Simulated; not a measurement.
Base system: TiB2 (space group P6/mmm, No. 191).

```
TiB2
1.0
    3.02469     0.00000     0.00000
   -1.51235     2.61946     0.00000
    0.00000     0.00000     3.22263
Ti B
1 2
Direct
  0.00000   0.00000   0.00000
  0.33333   0.66667   0.50000
  0.66667   0.33333   0.50000
```

The other end (x = 1) is HfB₂ (space group P6/mmm, No. 191): 9.88 Å³/atom, gap zero.

Computed with r2SCAN, PAW, 500 eV (spin-orbit coupling left out).

For the base:

```
Quantity                        Result
-----------------------------  -------
Shortest interatomic distance  1.746 Å
Band gap                          zero
```

It is then changed as follows: a fraction x = 0.25 of the Ti sites is given to Hf, ordered in a cell of 12 atoms (starting symmetry P6/mmm) and fully relaxed.

Starting cell:

```
CELL_PARAMETERS angstrom
      0.00000     0.00000    -3.26527
     -3.06472    -5.30824     0.00000
     -3.06472     5.30824     0.00000
ATOMIC_POSITIONS crystal
  Ti 0.00000 0.00000 0.00000
  Hf 0.00000 0.00000 0.50000
  Ti 0.00000 0.50000 0.50000
  Ti 0.00000 0.50000 0.00000
  B  0.50000 0.83333 0.16667
  B  0.50000 0.83333 0.66667
  B  0.50000 0.33333 0.66667
  B  0.50000 0.33333 0.16667
  B  0.50000 0.66667 0.83333
  B  0.50000 0.66667 0.33333
  B  0.50000 0.16667 0.33333
  B  0.50000 0.16667 0.83333
```

### Question
Predict the new shortest interatomic distance, mixing energy, deviation of the volume from the linear and band gap.

### Answer
The shortest interatomic distance decreases by 0.009 Å (1.746 Å → 1.737 Å); the mixing energy amounts to +0.02 eV/atom (to 0.01 eV only: unlike meshes or grids); the deviation of the volume from the linear (Vegard-type) interpolation is +0.4 %; the band gap stays zero.

These are small ordered cells, not random alloys; other orderings at the same x differ. No phonon test of stability was made. All final runs are without spin polarisation.
